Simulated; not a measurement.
This concerns the energy change from cell B to cell A (2 Cl + Si taken out, in a slab cell with eight atoms a plane). Reaction: cell B → cell A + SiCl2 (gas). The sign is products less reactants.

Cell A: a slab of Si (diamond, Fd-3m) cut along (100), 85 atoms, rectangular cell of 15.47 × 7.74 Å (119.7 Å²), symmetry Pm within 0.02 Å, 12.7 Å thick under 16 Å of vacuum, in-plane vectors held at the crystal's; planes from bottom to top: H8 | Si8H8 | Si8 × 6 | Si7 | Cl6, its two faces unlike (dipole correction applied); added, foreign or displaced atoms, above the top plane and below the bottom plane and within the planes: two times Si2Cl2, one Si of each bound to 2 Si below at 2.37–2.39 Å and the other to 2 Si below by longer bonds; Si bound to 2 Si at 2.36 Å; Si2Cl2, one Si bound to 2 Si below at 2.39 Å and the other to 2 Si below by longer bonds; 14 times H bound to 1 Si at 1.50 Å; two times H bound to 1 Si at 1.51 Å; spin state with PBE: run without spin, k-point mesh 2×3×1.
```
CELL_PARAMETERS angstrom
     15.47147     0.00000     0.00000
      0.00000     7.73573     0.00000
      0.00000     0.00000    28.40798
ATOMIC_POSITIONS crystal
  Si 0.99752 0.96991 0.31733
  Si 0.99729 0.46821 0.32033
  Si 0.25000 0.05568 0.31648
  Si 0.25000 0.55747 0.31942
  Si 0.50248 0.96991 0.31733
  Si 0.50271 0.46821 0.32033
  Si 0.75000 0.97025 0.31998
  Si 0.75000 0.47053 0.32210
  Si 0.12384 0.01356 0.36125
  Si 0.12387 0.51247 0.36409
  Si 0.37616 0.01356 0.36125
  Si 0.37613 0.51247 0.36409
  Si 0.62480 0.01557 0.36472
  Si 0.62538 0.51751 0.36724
  Si 0.87520 0.01557 0.36472
  Si 0.87462 0.51751 0.36724
  Si 0.12410 0.25843 0.41075
  Si 0.12340 0.76712 0.41018
  Si 0.37590 0.25843 0.41075
  Si 0.37660 0.76712 0.41018
  Si 0.62519 0.26233 0.41359
  Si 0.62488 0.77010 0.41437
  Si 0.87481 0.26233 0.41359
  Si 0.87512 0.77010 0.41437
  Si 0.00102 0.25756 0.46046
  Si 0.00200 0.76787 0.46113
  Si 0.25000 0.25523 0.45757
  Si 0.25000 0.76701 0.45584
  Si 0.49898 0.25756 0.46046
  Si 0.49800 0.76787 0.46113
  Si 0.75000 0.25302 0.46191
  Si 0.75000 0.76506 0.46263
  Si 0.00134 0.01404 0.51164
  Si 0.00240 0.51117 0.50609
  Si 0.25000 0.00817 0.50684
  Si 0.25000 0.51508 0.50063
  Si 0.49866 0.01404 0.51164
  Si 0.49760 0.51117 0.50609
  Si 0.75000 0.00994 0.51380
  Si 0.75000 0.50746 0.50700
  Si 0.12966 0.01683 0.55818
  Si 0.13146 0.51140 0.55131
  Si 0.37034 0.01683 0.55818
  Si 0.36854 0.51140 0.55131
  Si 0.62243 0.00936 0.56199
  Si 0.62290 0.50771 0.55290
  Si 0.87757 0.00936 0.56199
  Si 0.87710 0.50771 0.55290
  Si 0.15561 0.27439 0.60257
  Si 0.13349 0.75758 0.60267
  Si 0.34439 0.27439 0.60257
  Si 0.36651 0.75758 0.60267
  Si 0.61619 0.27170 0.60590
  Si 0.62191 0.74448 0.60555
  Si 0.88381 0.27170 0.60590
  Si 0.87809 0.74448 0.60555
  Si 0.02184 0.35266 0.64579
  Si 0.00939 0.66696 0.64473
  Si 0.25000 0.62737 0.64292
  Si 0.47816 0.35266 0.64579
  Si 0.49061 0.66696 0.64473
  Si 0.75000 0.35043 0.64753
  Si 0.75000 0.66523 0.64726
  H  0.99377 0.04511 0.26883
  H  0.99654 0.77742 0.31002
  H  0.99422 0.53480 0.27089
  H  0.99504 0.27474 0.31540
  H  0.25000 0.24843 0.30922
  H  0.25000 0.98108 0.26785
  H  0.25000 0.75134 0.31492
  H  0.25000 0.49282 0.26975
  H  0.50623 0.04511 0.26883
  H  0.50346 0.77742 0.31002
  H  0.50578 0.53480 0.27089
  H  0.50496 0.27474 0.31540
  H  0.75000 0.04448 0.27131
  H  0.75000 0.77765 0.31286
  H  0.75000 0.53807 0.27271
  H  0.75000 0.27704 0.31674
  Cl 0.01783 0.26780 0.71514
  Cl 0.01264 0.75655 0.71385
  Cl 0.48217 0.26780 0.71514
  Cl 0.48736 0.75655 0.71385
  Cl 0.75000 0.26399 0.71666
  Cl 0.75000 0.75406 0.71622
```

Cell B: a slab of Si (diamond, Fd-3m) cut along (100), 88 atoms, rectangular cell of 15.47 × 7.74 Å (119.7 Å²), symmetry Pm within 0.02 Å, 12.8 Å thick under 16 Å of vacuum, in-plane vectors held at the crystal's; planes from bottom to top: H8 | Si8H8 | Si8 × 7 | Cl | Cl7, its two faces unlike (dipole correction applied); added, foreign or displaced atoms, above the top plane and below the bottom plane and within the planes: three times Si2Cl2, each of its Si bound to 2 Si below at 2.37 Å; 16 times H bound to 1 Si at 1.50 Å; Cl bound to 2 Si at 2.32 Å; Cl bound to 1 Si at 2.07 Å; spin state with PBE: run without spin, k-point mesh 2×3×1.
```yaml
crystal:
  lattice:
    - [15.47147, 0.00000, 0.00000]
    - [0.00000, 7.73573, 0.00000]
    - [0.00000, 0.00000, 28.39779]
  atoms:
    - { symbol: Si, position: [0.99965, 0.98322, 0.31786] }
    - { symbol: Si, position: [0.99981, 0.48250, 0.32091] }
    - { symbol: Si, position: [0.25000, 0.98265, 0.31796] }
    - { symbol: Si, position: [0.25000, 0.48260, 0.32082] }
    - { symbol: Si, position: [0.50035, 0.98322, 0.31786] }
    - { symbol: Si, position: [0.50019, 0.48250, 0.32091] }
    - { symbol: Si, position: [0.75000, 0.98272, 0.31868] }
    - { symbol: Si, position: [0.75000, 0.48390, 0.32005] }
    - { symbol: Si, position: [0.12475, 0.02842, 0.36286] }
    - { symbol: Si, position: [0.12493, 0.53044, 0.36575] }
    - { symbol: Si, position: [0.37525, 0.02842, 0.36286] }
    - { symbol: Si, position: [0.37507, 0.53044, 0.36575] }
    - { symbol: Si, position: [0.62468, 0.02914, 0.36346] }
    - { symbol: Si, position: [0.62560, 0.53133, 0.36546] }
    - { symbol: Si, position: [0.87532, 0.02914, 0.36346] }
    - { symbol: Si, position: [0.87440, 0.53133, 0.36546] }
    - { symbol: Si, position: [0.12457, 0.27447, 0.41181] }
    - { symbol: Si, position: [0.12497, 0.78333, 0.41257] }
    - { symbol: Si, position: [0.37543, 0.27447, 0.41181] }
    - { symbol: Si, position: [0.37503, 0.78333, 0.41257] }
    - { symbol: Si, position: [0.62565, 0.27676, 0.41190] }
    - { symbol: Si, position: [0.62464, 0.78283, 0.41286] }
    - { symbol: Si, position: [0.87435, 0.27676, 0.41190] }
    - { symbol: Si, position: [0.87536, 0.78283, 0.41286] }
    - { symbol: Si, position: [0.99924, 0.26997, 0.45951] }
    - { symbol: Si, position: [0.00057, 0.77710, 0.46097] }
    - { symbol: Si, position: [0.25000, 0.26608, 0.45919] }
    - { symbol: Si, position: [0.25000, 0.77827, 0.46045] }
    - { symbol: Si, position: [0.50076, 0.26997, 0.45951] }
    - { symbol: Si, position: [0.49943, 0.77710, 0.46097] }
    - { symbol: Si, position: [0.75000, 0.26896, 0.46024] }
    - { symbol: Si, position: [0.75000, 0.78039, 0.46059] }
    - { symbol: Si, position: [0.99805, 0.02628, 0.51001] }
    - { symbol: Si, position: [0.00165, 0.52082, 0.50634] }
    - { symbol: Si, position: [0.25000, 0.02447, 0.51076] }
    - { symbol: Si, position: [0.25000, 0.51979, 0.50434] }
    - { symbol: Si, position: [0.50195, 0.02628, 0.51001] }
    - { symbol: Si, position: [0.49835, 0.52082, 0.50634] }
    - { symbol: Si, position: [0.75000, 0.02508, 0.51161] }
    - { symbol: Si, position: [0.75000, 0.52444, 0.50505] }
    - { symbol: Si, position: [0.12264, 0.02530, 0.55810] }
    - { symbol: Si, position: [0.12839, 0.51996, 0.55323] }
    - { symbol: Si, position: [0.37736, 0.02530, 0.55810] }
    - { symbol: Si, position: [0.37161, 0.51996, 0.55323] }
    - { symbol: Si, position: [0.62497, 0.02566, 0.56056] }
    - { symbol: Si, position: [0.62483, 0.52530, 0.55199] }
    - { symbol: Si, position: [0.87503, 0.02566, 0.56056] }
    - { symbol: Si, position: [0.87517, 0.52530, 0.55199] }
    - { symbol: Si, position: [0.12427, 0.27952, 0.60590] }
    - { symbol: Si, position: [0.12770, 0.76663, 0.60149] }
    - { symbol: Si, position: [0.37573, 0.27952, 0.60590] }
    - { symbol: Si, position: [0.37230, 0.76663, 0.60149] }
    - { symbol: Si, position: [0.62493, 0.28830, 0.60446] }
    - { symbol: Si, position: [0.62426, 0.76319, 0.60447] }
    - { symbol: Si, position: [0.87507, 0.28830, 0.60446] }
    - { symbol: Si, position: [0.87574, 0.76319, 0.60447] }
    - { symbol: Si, position: [0.99974, 0.37060, 0.64746] }
    - { symbol: Si, position: [0.00359, 0.68509, 0.64525] }
    - { symbol: Si, position: [0.25000, 0.25678, 0.65386] }
    - { symbol: Si, position: [0.25000, 0.71585, 0.64808] }
    - { symbol: Si, position: [0.50026, 0.37060, 0.64746] }
    - { symbol: Si, position: [0.49641, 0.68509, 0.64525] }
    - { symbol: Si, position: [0.75000, 0.36902, 0.64702] }
    - { symbol: Si, position: [0.75000, 0.68321, 0.64682] }
    - { symbol: H, position: [0.99934, 0.05949, 0.26941] }
    - { symbol: H, position: [0.99906, 0.79083, 0.31019] }
    - { symbol: H, position: [0.99985, 0.54705, 0.27122] }
    - { symbol: H, position: [0.99958, 0.28867, 0.31650] }
    - { symbol: H, position: [0.25000, 0.05746, 0.26933] }
    - { symbol: H, position: [0.25000, 0.79008, 0.31060] }
    - { symbol: H, position: [0.25000, 0.54822, 0.27123] }
    - { symbol: H, position: [0.25000, 0.28880, 0.31623] }
    - { symbol: H, position: [0.50066, 0.05949, 0.26941] }
    - { symbol: H, position: [0.50094, 0.79083, 0.31019] }
    - { symbol: H, position: [0.50015, 0.54705, 0.27122] }
    - { symbol: H, position: [0.50042, 0.28867, 0.31650] }
    - { symbol: H, position: [0.75000, 0.05721, 0.27004] }
    - { symbol: H, position: [0.75000, 0.79026, 0.31150] }
    - { symbol: H, position: [0.75000, 0.55063, 0.27058] }
    - { symbol: H, position: [0.75000, 0.29026, 0.31501] }
    - { symbol: Cl, position: [0.99898, 0.28345, 0.71659] }
    - { symbol: Cl, position: [0.00806, 0.77573, 0.71419] }
    - { symbol: Cl, position: [0.25000, 0.98135, 0.68605] }
    - { symbol: Cl, position: [0.25000, 0.35455, 0.72157] }
    - { symbol: Cl, position: [0.50102, 0.28345, 0.71659] }
    - { symbol: Cl, position: [0.49194, 0.77573, 0.71419] }
    - { symbol: Cl, position: [0.75000, 0.27953, 0.71587] }
    - { symbol: Cl, position: [0.75000, 0.77280, 0.71570] }
```

Reference: an isolated SiCl2 molecule (singlet) in a box of 14 × 11 × 13 Å.
```xyz
3

Si     0.0000     0.0000    -0.8819
Cl     1.6275     0.0000     0.4409
Cl    -1.6275     0.0000     0.4409
```

Computed with an electronic-structure code (plane waves, PAW), the program's default PAW set, cutoff 420 eV, 500 eV for r2SCAN. The structures are at rest with PBE, within the held lattices; other levels are single points on them. HSE06 runs on coarser k-point meshes, mended by the PBE difference between the two meshes. Neutral cells; Fermi-Dirac smearing of at most 0.05 eV in the solids, energies taken to zero width. The lattices are those relaxed with PBE, so at other levels the solids can be strained, which adds to the spread. Larger cells are relaxed from a start prepared with the learned potential CHGNet, on a coarser mesh till forces fall under 0.03 eV/Å, which some starts already meet. A dispersion term (D3(BJ), or D4 for r2SCAN) was computed beside these levels and is taken off wherever the name lacks it. Static lattices, no vibrational contributions. No structure search was made; lower ones may exist. Values are for these cell sizes. Cell A has symmetry Pm within 0.02 Å and got no random move, so less symmetric positions, which may lie lower, weren't tried. In cell B one of the four surface dimers is broken, and a Cl bridges its two Si across the trough, through the cell's edge. The ordinary chlorinated surface, with four whole dimers and one Cl on each Si, has the same atoms and should lie lower; counted from it, the reaction would cost more. Cell B has symmetry Pm within 0.02 Å and got no random move, so less symmetric positions, which may lie lower, weren't tried.

Q: Predict the value from r2SCAN.

A: 3.55 eV, for cell B → cell A + SiCl2 (gas).

Q: How does the value move with the functional?

A: 
```tsv
Level	value (eV)	less r2SCAN
PBE	2.85	-0.70
HSE06	3.38	-0.17
```

The levels shown span 0.70 eV, from PBE (2.85) to r2SCAN (3.55).

The program is a code for electronic structure.
